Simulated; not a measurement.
Take HfN in the rock salt structure (space group Fm-3m, No. 225; a = 4.548 Å; relaxed with 0.1 eV smearing) as the base. Axes: x, y, z lie along the cube axes.

The values are results of PBE, no SOC, not measurements.

Base values:

- Shortest interatomic distance: 2.274 Å

Now apply this change: tensile biaxial strain of 2.50 % in the plane normal to [001], as in epitaxy on a mismatched substrate; the out-of-plane cell vector and the atoms relax.

### Question
What does the calculation give for the energy relative to the base after the change?

### Answer
The energy goes up by 27 meV/atom.

### Question
What does the calculation give for the shortest interatomic distance after the change?

### Answer
The shortest interatomic distance shrinks by 0.021 Å to 2.253 Å.

### Question
What does the calculation give for the ratio −ε⊥/ε∥ after the change?

### Answer
The ratio −ε⊥/ε∥ is 0.37.

Whether these cells are dynamically stable was not tested. All final runs are without spin polarisation. An odd electron count without spin: HfN.
